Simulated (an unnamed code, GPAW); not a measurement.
A GPAW input for a self-consistent single point of LiCl (Fm-3m, 2 atoms in the cell) (DFT PBEsol, plane waves, GPAW PAW datasets PBEsol (made by gpaw-setup)):

```python
from ase import Atoms
from ase.units import GPa
from gpaw import GPAW

atoms = Atoms(['Li', 'Cl'],
              cell=[[0.000000, 2.480346, 2.480346],
                    [2.480346, 0.000000, 2.480346],
                    [2.480346, 2.480346, 0.000000]],
              scaled_positions=[[0.000000, 0.000000, 0.000000],
                                [0.500000, 0.500000, 0.500000]],
              pbc=True)

calc = GPAW(mode={'name': 'pw', 'ecut': 600},
            xc='PBEsol',
            kpts=(11, 11, 11),
            occupations={'name': 'fermi-dirac', 'width': 0.02},
            nbands=-8,
            convergence={'density': 1e-05, 'bands': -6},
            symmetry={'symmorphic': False, 'tolerance': 0.0005},
            maxiter=150,
            txt='-')

atoms.calc = calc

energy = atoms.get_potential_energy()
print('Energy (eV):', round(energy, 6))
forces = atoms.get_forces()
print('Forces (eV/Ang):')
print(forces.round(5))
stress = atoms.get_stress()
print('Stress (GPa, Voigt):', (stress / GPa).round(4))
```

**Question.** Give the unnamed-code input for the same structure, mesh, smearing and functional.

**Answer.** One input that does it (others would too):

Unnamed-code input:
```yaml
# LiCl
crystal:
  lattice:
    - [0.000000, 2.480346, 2.480346]
    - [2.480346, 0.000000, 2.480346]
    - [2.480346, 2.480346, 0.000000]
  atoms:
    - { symbol: Li, position: [0.000000, 0.000000, 0.000000] }
    - { symbol: Cl, position: [0.500000, 0.500000, 0.500000] }
kpoints:
  mp_grid: { grid: [11, 11, 11] }
hamiltonian:
  xc: pbesol
  pseudopotentials: { paw: { folder: ./paw }, kind: paw }
scf:
  occupations: { method: fermi_dirac, width: 0.02 }
output:
  forces: true
  eigenvalues: true
  stress: true
```

Basis settings and potentials, where a program has them, do not carry over. This input uses DFT, PBEsol, plane waves, PAW files made with PBE. Both were run: pressure 2.50 GPa in GPAW and 2.49 in the unnamed code; gap on the mesh 6.661 eV in GPAW and 6.661 in the unnamed code. The unnamed code's pressure is the one without its finite-basis correction.

On GPAW: the starting cell comes from a database of computed structures (which also holds hypothetical and non-ambient phases and stackings), without a prior relaxation at this level. Its lattice was rescaled by a random factor within 2.5 % of one.

On the unnamed code: the starting cell comes from a database of computed structures (which also holds hypothetical and non-ambient phases and stackings), without a prior relaxation at this level. Its lattice was rescaled by a random factor within 2.5 % of one.
